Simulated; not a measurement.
Time series of an NVE run of composition GaGe15, cell Ga4Ge60, brought to this temperature after a much hotter stage, at a temperature that wasn't checked against the liquidus, so perhaps supercooled [in the run: it was liquid; density 5.00 g/cm³]. Computed with PBE (plane waves, PAW). Free energies are counted from the first row's. On the run's last frame a denser k-mesh moved the forces by 0.086 eV/Å rms, the static pressure by 0.16 GPa and the free energy by 14 meV/atom, which is about how far such values are converged.

| t (fs) | F − F0 (eV) | E_kin (eV) | P (GPa) |
|---|---|---|---|
| 0.0 | 0.000 | 10.611 | -0.83 |
| 132.0 | 0.453 | 10.158 | -0.41 |
| 264.0 | -0.697 | 11.307 | -1.16 |
| 396.0 | 1.486 | 9.126 | 0.32 |
| 528.0 | 0.962 | 9.649 | -0.24 |
| 660.0 | 0.084 | 10.526 | -1.22 |
| 792.0 | 1.101 | 9.509 | -0.43 |
| 924.0 | 0.763 | 9.850 | -0.49 |
| 1056.0 | 0.533 | 10.078 | -0.31 |
| 1188.0 | 0.306 | 10.305 | -0.71 |
| 1320.0 | 0.607 | 10.004 | -0.92 |
| 1452.0 | 1.274 | 9.338 | -1.20 |
| 1584.0 | 1.286 | 9.325 | -1.15 |
| 1716.0 | 1.099 | 9.514 | -0.91 |
| 1848.0 | 1.096 | 9.515 | -1.65 |
| 1980.0 | 0.536 | 10.074 | -0.95 |
| 2112.0 | 1.040 | 9.572 | -0.46 |
| 2244.0 | 0.868 | 9.742 | -0.07 |
| 2376.0 | -0.257 | 10.868 | -0.57 |
| 2508.0 | 1.200 | 9.410 | -0.90 |
| 2640.0 | 0.868 | 9.742 | -0.30 |
| 2772.0 | 1.288 | 9.322 | -0.23 |
| 2904.0 | 1.210 | 9.402 | -0.40 |
| 3036.0 | 1.474 | 9.134 | -0.70 |
| 3168.0 | 1.127 | 9.484 | -0.69 |
| 3300.0 | 0.907 | 9.704 | -0.85 |
| 3432.0 | 1.279 | 9.331 | -0.88 |
| 3564.0 | 0.734 | 9.878 | -0.16 |
| 3696.0 | -0.781 | 11.389 | -0.89 |
| 3828.0 | 0.660 | 9.950 | -0.85 |
| 3960.0 | 0.869 | 9.742 | -0.85 |
| 4092.0 | 1.314 | 9.296 | -0.05 |
| 4224.0 | 0.214 | 10.396 | -1.04 |
| 4356.0 | 0.719 | 9.893 | -0.31 |
| 4488.0 | 1.134 | 9.477 | -0.38 |
| 4620.0 | 2.598 | 8.013 | -0.28 |
| 4752.0 | 0.736 | 9.875 | -0.43 |
| 4884.0 | 0.284 | 10.327 | -0.95 |
| 5016.0 | 1.514 | 9.095 | 0.07 |
| 5148.0 | -0.016 | 10.625 | -0.82 |
| 5280.0 | 0.042 | 10.569 | -0.81 |
| 5412.0 | 1.006 | 9.606 | -0.13 |
| 5544.0 | 0.870 | 9.741 | -0.87 |
| 5676.0 | 1.059 | 9.552 | -0.70 |
| 5808.0 | 0.141 | 10.469 | -1.22 |
| 5940.0 | 1.749 | 8.861 | 0.12 |
| 6072.0 | 2.327 | 8.285 | 0.56 |
| 6204.0 | -0.114 | 10.723 | -0.79 |
| 6336.0 | 1.486 | 9.124 | -0.57 |
| 6468.0 | 1.541 | 9.069 | -0.37 |
| 6600.0 | 2.307 | 8.306 | -0.40 |

Question: Estimate the mean temperature and pressure of the run and judge its energy conservation.

Answer: With 3N − 3 = 189 degrees of freedom, T = 2⟨E_kin⟩/((3N − 3)k_B) = 1209 ± 9 K over all steps; mean pressure -0.66 ± 0.05 GPa; F + E_kin drifts by 0.00 meV/atom per ps, negligible against the kinetic energy.
